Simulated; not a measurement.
Here is the system:

Host crystal: corundum, with a band gap (PBE, scalar-relativistic without spin-orbit coupling).

End structure of Cl on the 1x1 (01-12) surface of corundum (cut with top plane 2 O), one in a 1x1 cell, started at the site 'top Al':

```yaml
crystal:
  lattice:
    - [4.80875, 0.00000, 0.00000]
    - [0.00000, 5.18160, 0.00000]
    - [0.00000, 0.00000, 28.50000]
  atoms:
    - { symbol: O, position: [0.66121, 0.85316, 0.34045] }
    - { symbol: O, position: [0.83879, 0.35316, 0.34045] }
    - { symbol: Al, position: [0.52978, 0.17852, 0.35498] }
    - { symbol: Al, position: [0.97022, 0.67852, 0.35498] }
    - { symbol: O, position: [0.30391, 0.46648, 0.37285] }
    - { symbol: O, position: [0.19609, 0.96648, 0.37285] }
    - { symbol: Al, position: [0.49610, 0.74747, 0.40016] }
    - { symbol: Al, position: [0.00390, 0.24747, 0.40016] }
    - { symbol: O, position: [0.65437, 0.10379, 0.41619] }
    - { symbol: O, position: [0.84563, 0.60379, 0.41619] }
    - { symbol: O, position: [0.15549, 0.26503, 0.46146] }
    - { symbol: O, position: [0.34451, 0.76503, 0.46146] }
    - { symbol: Al, position: [0.99943, 0.61482, 0.47534] }
    - { symbol: Al, position: [0.50057, 0.11482, 0.47534] }
    - { symbol: O, position: [0.80543, 0.89646, 0.50034] }
    - { symbol: O, position: [0.69462, 0.39621, 0.50014] }
    - { symbol: Al, position: [0.00066, 0.17791, 0.52462] }
    - { symbol: Al, position: [0.50018, 0.67681, 0.52521] }
    - { symbol: O, position: [0.15382, 0.52709, 0.53806] }
    - { symbol: O, position: [0.34474, 0.02673, 0.53819] }
    - { symbol: O, position: [0.65109, 0.68973, 0.58484] }
    - { symbol: O, position: [0.84404, 0.19344, 0.58438] }
    - { symbol: Al, position: [0.49906, 0.03836, 0.59956] }
    - { symbol: Al, position: [0.99778, 0.54762, 0.59857] }
    - { symbol: O, position: [0.30162, 0.32000, 0.62576] }
    - { symbol: O, position: [0.19404, 0.82521, 0.62532] }
    - { symbol: Al, position: [0.50203, 0.61680, 0.65268] }
    - { symbol: Al, position: [0.98292, 0.10826, 0.64466] }
    - { symbol: O, position: [0.66808, 0.94197, 0.65912] }
    - { symbol: O, position: [0.83622, 0.43756, 0.65948] }
    - { symbol: Cl, position: [0.25018, 0.56674, 0.72064] }
```

Slab: 31 atoms, 9.1 Å thick at the start under the adsorbate (thin: gaps and levels are the slab's own); k 4x4x1, smearing 0.01 eV, dipole-corrected; single point; no symmetry held, on the structure that PBE left; spin-polarised, ending with about 1.0 μB a cell; orders that need a larger cell were not tried, no spin-orbit, no U, no dispersion correction. The program's check for a lower electronic state was not made. At the end it is bonded to Al. In PBE it is, or lies within 0.03 eV of, the lowest of the starts that converged; the order may differ at this level.

A negative adsorption energy means that the adsorbate is more stable on the surface than in its reference.

Task: Predict the highest filled level below the top vacuum level from r2SCAN, at the PBE geometry and the start's symmetry.

Result: 7.70 eV

Task: Predict the gap of the slab on its k-mesh from r2SCAN, at the PBE geometry and the start's symmetry.

Result: 0.37 eV

Task: Estimate the change of the step from the bottom to the top vacuum level, against the clean slab that r2SCAN, at the PBE geometry and the start's symmetry returns for this input.

Result: 1.08 eV

Task: Estimate the adsorption energy against ½ Cl2(g) at the same level that r2SCAN, at the PBE geometry and the start's symmetry returns for this input.

Result: -0.070 eV
